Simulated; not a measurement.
A relaxation of cell and atoms of Rb2NiF4 (I4/mmm, 7 atoms in the cell) with the program.

Method: PBEsol, default PAW files made with PBE (plane waves).

The change in words: atoms on their sites; basis.ecutwfc: 420 eV → 210 eV; relax: default → cell and atoms. Reference geometry:
```
Rb2NiF4
1.0
   -2.04798     2.04798     6.84926
    2.04798    -2.04798     6.84926
    2.04798     2.04798    -6.84926
Rb Ni F
2 1 4
Cartesian
  0.00000   0.00000   8.90581
  0.00000   0.00000   4.84270
  0.00000   0.00000   0.00000
  2.04798   0.00000   0.00000
  0.00000   2.04798   0.00000
  0.00000   0.00000  11.69620
  0.00000   0.00000   2.00231
```
Moments meant for the start (each program seeds them in its own way; μB, in the order of the atoms Rb Rb Ni F F F F): 0.0 0.0 2.0 0.0 0.0 0.0 0.0.

Reference input (self-consistent single point, DFT, PBEsol, plane waves, default PAW files made with PBE): basis.ecutwfc = 420 eV; kpoints.mp_grid.grid = 3 3 3; hamiltonian.xc = pbesol; hamiltonian.pseudopotentials = {kind: paw} (the program's default PAW files); magnetization.spin_polarized = true; scf.occupations.method = fermi_dirac; scf.occupations.width = 0.01 eV. This run's input differs from it in these lines:

Input:
```diff
@@ -7,3 +7,3 @@
   atoms:
-    - { symbol: Rb, position_ang: [0.000000, -0.000000, 8.905814] }
+    - { symbol: Rb, position_ang: [0.000000, -0.000000, 8.855814] }
     - { symbol: Rb, position_ang: [-0.000000, 0.000000, 4.842698] }
@@ -15,3 +15,3 @@
 basis:
-  ecutwfc: 420.0
+  ecutwfc: 210.0
 kpoints:
@@ -29,2 +29,4 @@
     width: 0.01
+relax:
+  cell: {}
 output:
```

The program printed (abridged):

```
   [... SCF lines of the steps left out ...]
relax step   1: F+E_penalty+E_count = -15403.55266268 eV  Δ(F+E_penalty+E_count) = +0.000e0 eV  max|allowed force component| = 1.118e-1 eV/Å  Δτ_max = 0.0000 Å  P = -2.875 GPa  Ω = 114.909 Å³  (13 SCF iters, dr2 threshold 1.00e-7 eV, accepted)
relax step   2: F+E_penalty+E_count = -15408.93716208 eV  Δ(F+E_penalty+E_count) = -5.384e0 eV  max|allowed force component| = 4.088e-1 eV/Å  Δτ_max = 0.0806 Å  P = +24.521 GPa  Ω = 111.050 Å³  energy of the carried Pulay correction = +5.676e0 eV  [...]
   [... lines left out ...]
relax step 120: F+E_penalty+E_count = -15402.67836033 eV  Δ(F+E_penalty+E_count) = +3.475e-2 eV  max|allowed force component| = 2.076e-4 eV/Å  Δτ_max = 0.0005 Å  P = -0.003 GPa  Ω = 111.243 Å³  energy of the carried Pulay correction = -3.476e-2 eV  [...]
relax step 121: F+E_penalty+E_count = -15402.80226327 eV  Δ(F+E_penalty+E_count) = -1.239e-1 eV  max|allowed force component| = 9.574e-3 eV/Å  Δτ_max = 0.0000 Å  P = -0.044 GPa  Ω = 111.243 Å³  stress off target by 3.09e-1 GPa  SCF on the basis [...]
basis re-selected at this cell: Δ(F+E_penalty+E_count) = -1.239e-1 eV, ΔP = -0.041 GPa vs the last step
   [... lines left out ...]
Absolute magnetization: 2.2636 μB (∫|ρ↑−ρ↓|, with the PAW one-centre terms)
Free energy (F): -15402.802263 eV
Fermi energy:    5.536287 eV
Error: variable-cell relaxation did not converge after 121 `relax_step` rows, as none of its last 47 fresh-basis SCF(s) at a relaxed cell met both thresholds with a finite energy. The last misses `relax.cell.stress_tol`: largest allowed force component 9.57e-3 eV/Å (`relax.f_tol` 1.00e-2 eV/Å), stress off the target on the free part of the cell 3.09e-1 GPa (`relax.cell.stress_tol` 5.00e-2 GPa), F+E_penalty+E_count -15402.80226327 eV. The closest is row 69, whose structure comes with this error. Larger ratio of force or stress to its threshold at each such SCF whose figures are numbers: 66.085, 43.903, 25.638, 17.803, 26.194, 28.938, 32.105, 19.523, 26.062, 4.117, 5.045, 6.307, [...]
   [... lines left out ...]
  cell:  # Å, volume = 111.2851 Å³
    - [-2.0174220057502734, 2.0174220057502734, 6.835705360023616]
    - [2.0174220057502734, -2.0174220057502734, 6.835705360023616]
    - [2.0174220057502734, 2.0174220057502734, -6.835705360023616]
  atoms:
    - { symbol: Rb, position: [0.6461826464396148, 0.6461826464396148, -5.526964565918261e-35] }
    - { symbol: Rb, position: [0.35381735356038474, 0.35381735356038474, 2.629713084710543e-35] }
    - { symbol: Ni, position: [-6.480196744891028e-20, -6.480196744891027e-20, -1.6129988595876778e-35] }
    - { symbol: F, position: [-6.480196744891028e-20, 0.5, 0.5] }
    - { symbol: F, position: [0.5, -6.480196744891029e-20, 0.5] }
    - { symbol: F, position: [0.8532574985259759, 0.8532574985259759, -1.125199358924157e-34] }
    - { symbol: F, position: [0.14674250147402373, 0.14674250147402373, 3.098780096241591e-36] }
```

The relaxation ended unconverged. 

The starting cell comes from a database of computed structures (which also holds hypothetical and non-ambient phases and stackings), without a prior relaxation at this level. Its lattice was rescaled by up to half a per cent. The cutoff lies below the one recommended for these files.

Cost on one core of a shared machine: roughly 4 min.
